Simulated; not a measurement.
# H on the 1x1 (10-10) surface of wurtzite GaN (cut with top plane Ga + N), one in a 2x1 cell, started at the site 'top Ga'

Host crystal: wurtzite GaN, with a band gap (PBE, scalar-relativistic without spin-orbit coupling).

Computed with HSE06, at the PBE geometry and the start's symmetry (plane waves to 420 eV, PAW).

Slab: 33 atoms, 9.3 Å thick at the start under the adsorbate (thin: gaps and levels are the slab's own); k 3x3x1, smearing 0.01 eV, dipole-corrected; single point; on the structure that PBE left under its start's symmetry; spin-polarised, ending with about 1.0 μB a cell; orders that need a larger cell were not tried, no spin-orbit, no U, no dispersion correction. The program's check for a lower electronic state was not made. It is one chosen start, not shown to be the lowest state of the adsorbate.

```yaml
adsorption energy against ½ H2(g) at the same level: 0.54 eV
change_of_the_step_from_the_bottom_to_the_top_vacuum_level_against_the_clean_slab: 0.22 eV
height of the binding atom over the mean of the host atoms within 0.3 Å of the top one: 1.558 Å
magnetic_moment_of_the_cell: 1.00 μB
nearest_host_atoms_of_the_binding_atom: Ga at 1.56 Å, N at 2.99 Å, N at 2.99 Å
note: in the relaxation the adsorbate left its starting site by 0.6 Å
```

A negative adsorption energy means that the adsorbate is more stable on the surface than in its reference.
